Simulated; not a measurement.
Step 3 of a relaxation of a melt-quenched model of amorphous Zr26O54 on rock-salt TiN (111). It is a model cell: composition and starting density were chosen by hand.

```
CELL_PARAMETERS angstrom
      9.00904     0.00000     0.00000
      0.00000    10.40274     0.00000
      0.00000     0.00000    19.25438
ATOMIC_POSITIONS crystal
  N  0.17079 0.07050 0.01920
  N  0.99194 0.33145 0.01566
  N  0.17622 0.57930 0.01139
  N  0.98454 0.82972 0.01773
  N  0.48720 0.08370 0.01181
  N  0.33584 0.33143 0.02412
  N  0.49543 0.58603 0.02386
  N  0.33824 0.82711 0.01823
  N  0.83202 0.08681 0.01828
  N  0.66487 0.32488 0.01061
  N  0.83780 0.58598 0.01456
  N  0.66908 0.83144 0.02368
  N  0.99828 0.99920 0.14195
  N  0.16464 0.24690 0.14164
  N  0.99836 0.49847 0.13968
  N  0.16360 0.74945 0.14258
  N  0.33363 0.99856 0.14221
  N  0.49983 0.24822 0.14207
  N  0.33135 0.49829 0.14251
  N  0.49998 0.75105 0.14310
  N  0.66475 0.00029 0.14266
  N  0.83182 0.24806 0.14047
  N  0.66747 0.49846 0.14108
  N  0.83263 0.74892 0.14269
  N  0.16544 0.41713 0.26844
  N  0.99968 0.16447 0.26965
  N  0.16686 0.91725 0.27063
  N  0.99659 0.66467 0.27071
  N  0.49943 0.41737 0.26864
  N  0.33462 0.16689 0.27142
  N  0.49936 0.91989 0.27131
  N  0.33200 0.66711 0.26655
  N  0.83348 0.41539 0.26814
  N  0.66568 0.16553 0.27214
  N  0.83156 0.91504 0.27330
  N  0.66958 0.66767 0.26839
  Ti 0.00555 0.16249 0.07329
  Ti 0.17135 0.41123 0.07722
  Ti 0.99919 0.66888 0.07639
  Ti 0.15566 0.91000 0.07533
  Ti 0.32807 0.16285 0.07788
  Ti 0.49921 0.42053 0.07797
  Ti 0.32909 0.66599 0.08158
  Ti 0.50371 0.91335 0.07639
  Ti 0.66086 0.16140 0.07597
  Ti 0.82829 0.41454 0.07468
  Ti 0.66253 0.66348 0.07709
  Ti 0.83254 0.92166 0.07669
  Ti 0.16513 0.08030 0.20603
  Ti 0.99913 0.33295 0.20381
  Ti 0.16312 0.58147 0.20526
  Ti 0.99854 0.83118 0.20608
  Ti 0.50075 0.08413 0.20827
  Ti 0.33289 0.33217 0.20502
  Ti 0.50044 0.58200 0.20441
  Ti 0.33099 0.83566 0.20571
  Ti 0.83135 0.08316 0.20618
  Ti 0.66716 0.33182 0.20561
  Ti 0.83311 0.58138 0.20491
  Ti 0.66778 0.83541 0.20678
  Ti 0.99920 0.99443 0.33076
  Ti 0.16987 0.25405 0.32682
  Ti 0.99643 0.49601 0.33041
  Ti 0.16725 0.75070 0.32685
  Ti 0.33155 0.00133 0.33325
  Ti 0.50189 0.25545 0.33163
  Ti 0.33409 0.50395 0.32788
  Ti 0.50152 0.74938 0.32504
  Ti 0.66691 0.99972 0.33559
  Ti 0.83154 0.25045 0.32823
  Ti 0.66636 0.50253 0.32710
  Ti 0.83161 0.74814 0.33482
  Zr 0.71891 0.46882 0.69466
  Zr 0.83239 0.22123 0.93842
  Zr 0.00017 0.39997 0.60685
  Zr 0.63544 0.72470 0.79111
  Zr 0.45557 0.14438 0.50615
  Zr 0.47403 0.76920 0.48219
  Zr 0.80725 0.76140 0.94603
  Zr 0.01356 0.17496 0.46582
  Zr 0.29570 0.42743 0.49961
  Zr 0.01877 0.49794 0.94610
  Zr 0.95011 0.95741 0.78080
  Zr 0.12703 0.20601 0.83750
  Zr 0.10812 0.69580 0.48283
  Zr 0.49811 0.95056 0.62862
  Zr 0.12793 0.92659 0.59791
  Zr 0.32642 0.98181 0.94660
  Zr 0.38124 0.65661 0.93491
  Zr 0.30655 0.86167 0.78081
  Zr 0.28559 0.23786 0.66386
  Zr 0.82989 0.10868 0.63164
  Zr 0.74925 0.73193 0.59106
  Zr 0.47872 0.27765 0.94560
  Zr 0.36363 0.47390 0.79177
  Zr 0.58345 0.07734 0.79109
  Zr 0.71798 0.45487 0.48634
  Zr 0.99301 0.60614 0.78587
  O  0.94435 0.09257 0.86515
  O  0.06587 0.22090 0.64656
  O  0.23738 0.83858 0.51924
  O  0.72757 0.92442 0.61955
  O  0.00769 0.81169 0.39712
  O  0.80529 0.30259 0.66223
  O  0.29671 0.18247 0.89723
  O  0.77999 0.07622 0.74057
  O  0.97935 0.33874 0.87696
  O  0.97629 0.05521 0.54676
  O  0.97511 0.76789 0.56353
  O  0.76008 0.54633 0.79176
  O  0.67376 0.34211 0.39081
  O  0.83070 0.56255 0.39464
  O  0.54056 0.88657 0.73918
  O  0.78761 0.51582 0.59046
  O  0.59222 0.70400 0.89680
  O  0.07585 0.50864 0.52055
  O  0.98549 0.97148 0.67640
  O  0.00570 0.32695 0.38817
  O  0.71799 0.67880 0.69058
  O  0.87868 0.31063 0.51877
  O  0.15734 0.08359 0.38917
  O  0.28370 0.87720 0.67208
  O  0.22652 0.23132 0.49737
  O  0.07400 0.78262 0.76963
  O  0.34122 0.82617 0.38817
  O  0.25923 0.39677 0.60681
  O  0.40999 0.66750 0.78278
  O  0.65111 0.82956 0.39082
  O  0.50106 0.58725 0.38306
  O  0.32958 0.61714 0.49667
  O  0.31348 0.07733 0.59377
  O  0.16700 0.02744 0.79012
  O  0.43561 0.45107 0.88721
  O  0.93203 0.64027 0.88615
  O  0.16528 0.52994 0.83845
  O  0.51719 0.76689 0.59035
  O  0.51699 0.36232 0.51029
  O  0.98540 0.50554 0.69593
  O  0.66521 0.65060 0.49934
  O  0.45212 0.13032 0.71584
  O  0.49216 0.10217 0.39723
  O  0.33063 0.35173 0.39010
  O  0.84860 0.09111 0.39455
  O  0.16102 0.58476 0.38663
  O  0.23433 0.31183 0.76174
  O  0.50753 0.41894 0.71594
  O  0.49885 0.95731 0.50975
  O  0.79278 0.84824 0.83448
  O  0.44611 0.97408 0.85146
  O  0.60508 0.13714 0.58710
  O  0.26621 0.80604 0.88625
  O  0.64070 0.20049 0.87249
```

Computed with PBE, scalar-relativistic without spin-orbit coupling (plane waves to 420 eV, PAW). Sampling: a 2×2×1 Γ-centred mesh; Fermi-Dirac width 0.1 eV; no spin polarisation.

What forces act on the atoms?


| atom | Fx | Fy | Fz |
|---|---|---|---|
| N1 | 0.02 | 0.05 | -0.03 |
| N2 | 0.01 | -0.09 | 0.06 |
| N3 | 0.01 | 0.05 | 0.03 |
| N4 | -0.01 | -0.01 | -0.04 |
| N5 | 0.03 | 0.00 | -0.11 |
| N6 | -0.07 | 0.03 | 0.06 |
| N7 | 0.01 | -0.05 | 0.11 |
| N8 | -0.01 | -0.06 | 0.07 |
| N9 | 0.00 | -0.04 | -0.07 |
| N10 | 0.05 | 0.08 | -0.04 |
| N11 | 0.01 | 0.06 | -0.21 |
| N12 | -0.06 | 0.06 | 0.03 |
| N13 | 0.04 | -0.02 | -0.20 |
| N14 | 0.03 | 0.02 | -0.21 |
| N15 | -0.04 | 0.01 | -0.10 |
| N16 | -0.02 | 0.04 | -0.13 |
| N17 | -0.02 | 0.02 | -0.11 |
| N18 | 0.02 | -0.08 | -0.18 |
| N19 | 0.01 | -0.03 | -0.14 |
| N20 | 0.05 | -0.02 | -0.20 |
| N21 | 0.04 | 0.02 | -0.23 |
| N22 | -0.02 | 0.00 | -0.16 |
| N23 | 0.03 | 0.02 | -0.21 |
| N24 | 0.05 | -0.03 | -0.12 |
| N25 | -0.03 | -0.01 | -0.05 |
| N26 | 0.04 | -0.01 | 0.03 |
| N27 | 0.00 | 0.09 | -0.08 |
| N28 | -0.02 | 0.00 | -0.02 |
| N29 | -0.02 | -0.02 | -0.03 |
| N30 | 0.06 | 0.00 | -0.08 |
| N31 | 0.03 | 0.05 | -0.08 |
| N32 | 0.01 | 0.01 | -0.04 |
| N33 | 0.00 | -0.04 | -0.10 |
| N34 | -0.07 | -0.03 | -0.13 |
| N35 | -0.09 | -0.02 | -0.09 |
| N36 | 0.00 | 0.03 | -0.07 |
| Ti37 | 0.01 | 0.15 | 0.07 |
| Ti38 | -0.02 | -0.05 | 0.04 |
| Ti39 | -0.02 | -0.03 | 0.22 |
| Ti40 | -0.05 | -0.05 | 0.05 |
| Ti41 | -0.04 | -0.05 | 0.12 |
| Ti42 | -0.02 | 0.04 | 0.10 |
| Ti43 | -0.03 | 0.07 | -0.12 |
| Ti44 | -0.02 | 0.01 | 0.14 |
| Ti45 | -0.04 | 0.01 | 0.21 |
| Ti46 | -0.11 | -0.04 | 0.16 |
| Ti47 | -0.09 | 0.04 | 0.18 |
| Ti48 | -0.01 | 0.09 | 0.04 |
| Ti49 | 0.04 | 0.00 | 0.11 |
| Ti50 | -0.02 | 0.04 | 0.02 |
| Ti51 | 0.04 | -0.05 | 0.09 |
| Ti52 | 0.02 | 0.06 | 0.23 |
| Ti53 | 0.01 | 0.04 | 0.17 |
| Ti54 | -0.02 | -0.06 | 0.08 |
| Ti55 | -0.01 | -0.02 | 0.04 |
| Ti56 | -0.01 | 0.02 | 0.13 |
| Ti57 | -0.06 | -0.04 | 0.11 |
| Ti58 | -0.02 | 0.02 | 0.20 |
| Ti59 | 0.01 | -0.05 | 0.17 |
| Ti60 | 0.08 | 0.04 | 0.19 |
| Ti61 | 0.04 | -0.07 | -0.03 |
| Ti62 | 0.07 | -0.03 | -0.02 |
| Ti63 | -0.01 | -0.05 | -0.09 |
| Ti64 | -0.02 | 0.03 | 0.02 |
| Ti65 | 0.07 | -0.05 | -0.11 |
| Ti66 | -0.05 | 0.09 | 0.00 |
| Ti67 | 0.02 | 0.00 | -0.13 |
| Ti68 | 0.02 | -0.02 | -0.11 |
| Ti69 | -0.07 | -0.01 | 0.09 |
| Ti70 | 0.03 | 0.06 | -0.03 |
| Ti71 | 0.02 | 0.00 | 0.02 |
| Ti72 | -0.02 | -0.05 | 0.12 |
| Zr73 | -0.11 | -0.12 | 0.06 |
| Zr74 | 0.04 | -0.14 | 0.05 |
| Zr75 | -0.03 | 0.06 | 0.02 |
| Zr76 | 0.03 | 0.10 | 0.03 |
| Zr77 | 0.11 | -0.13 | 0.27 |
| Zr78 | 0.01 | -0.10 | 0.06 |
| Zr79 | 0.14 | -0.06 | 0.22 |
| Zr80 | 0.02 | 0.09 | 0.09 |
| Zr81 | 0.03 | -0.21 | -0.01 |
| Zr82 | 0.01 | -0.03 | -0.04 |
| Zr83 | -0.06 | 0.07 | 0.12 |
| Zr84 | 0.06 | 0.02 | 0.01 |
| Zr85 | 0.00 | 0.06 | 0.12 |
| Zr86 | -0.03 | -0.02 | 0.02 |
| Zr87 | -0.05 | -0.09 | 0.02 |
| Zr88 | -0.08 | 0.09 | 0.15 |
| Zr89 | 0.07 | 0.08 | -0.30 |
| Zr90 | 0.04 | 0.11 | 0.11 |
| Zr91 | -0.18 | -0.05 | -0.06 |
| Zr92 | -0.02 | 0.03 | 0.08 |
| Zr93 | 0.05 | -0.07 | 0.12 |
| Zr94 | 0.04 | -0.02 | -0.04 |
| Zr95 | 0.08 | -0.20 | -0.07 |
| Zr96 | -0.04 | 0.19 | -0.01 |
| Zr97 | -0.08 | -0.07 | 0.14 |
| Zr98 | 0.07 | 0.18 | 0.15 |
| O99 | -0.11 | -0.04 | 0.02 |
| O100 | 0.17 | 0.00 | 0.03 |
| O101 | -0.04 | -0.02 | -0.05 |
| O102 | 0.02 | 0.05 | -0.06 |
| O103 | 0.01 | 0.04 | -0.07 |
| O104 | -0.02 | -0.08 | 0.03 |
| O105 | -0.02 | -0.04 | 0.08 |
| O106 | 0.00 | 0.01 | -0.08 |
| O107 | 0.02 | 0.08 | 0.07 |
| O108 | 0.02 | -0.02 | -0.05 |
| O109 | 0.03 | 0.03 | -0.02 |
| O110 | 0.02 | -0.03 | -0.01 |
| O111 | 0.02 | -0.02 | 0.01 |
| O112 | -0.02 | 0.11 | -0.06 |
| O113 | 0.02 | -0.09 | -0.02 |
| O114 | -0.02 | -0.05 | -0.14 |
| O115 | -0.20 | -0.05 | 0.06 |
| O116 | -0.01 | -0.01 | 0.03 |
| O117 | 0.00 | -0.05 | -0.08 |
| O118 | -0.06 | -0.01 | 0.00 |
| O119 | 0.01 | 0.07 | -0.17 |
| O120 | -0.05 | -0.01 | -0.04 |
| O121 | -0.05 | 0.04 | 0.08 |
| O122 | 0.04 | 0.00 | -0.05 |
| O123 | -0.09 | 0.10 | 0.00 |
| O124 | 0.05 | -0.06 | -0.02 |
| O125 | -0.03 | -0.04 | 0.04 |
| O126 | 0.04 | 0.04 | 0.07 |
| O127 | -0.02 | 0.02 | 0.03 |
| O128 | 0.07 | 0.05 | -0.03 |
| O129 | 0.04 | -0.03 | 0.07 |
| O130 | 0.00 | 0.15 | 0.06 |
| O131 | 0.07 | 0.05 | -0.07 |
| O132 | 0.07 | -0.03 | -0.06 |
| O133 | 0.04 | 0.03 | -0.04 |
| O134 | 0.03 | -0.06 | 0.04 |
| O135 | -0.06 | 0.10 | 0.02 |
| O136 | -0.07 | 0.01 | -0.05 |
| O137 | 0.00 | 0.18 | -0.02 |
| O138 | 0.02 | -0.09 | -0.14 |
| O139 | 0.00 | -0.04 | -0.02 |
| O140 | 0.05 | -0.05 | 0.01 |
| O141 | 0.04 | -0.09 | -0.06 |
| O142 | 0.06 | -0.18 | -0.09 |
| O143 | 0.01 | -0.02 | 0.01 |
| O144 | 0.03 | 0.01 | 0.03 |
| O145 | 0.01 | 0.03 | -0.04 |
| O146 | 0.11 | 0.12 | -0.01 |
| O147 | -0.02 | 0.01 | 0.00 |
| O148 | -0.04 | 0.00 | -0.11 |
| O149 | -0.05 | -0.08 | -0.06 |
| O150 | -0.08 | 0.06 | -0.13 |
| O151 | -0.02 | -0.10 | 0.09 |
| O152 | 0.01 | -0.01 | 0.03 |
(forces in eV/Å)
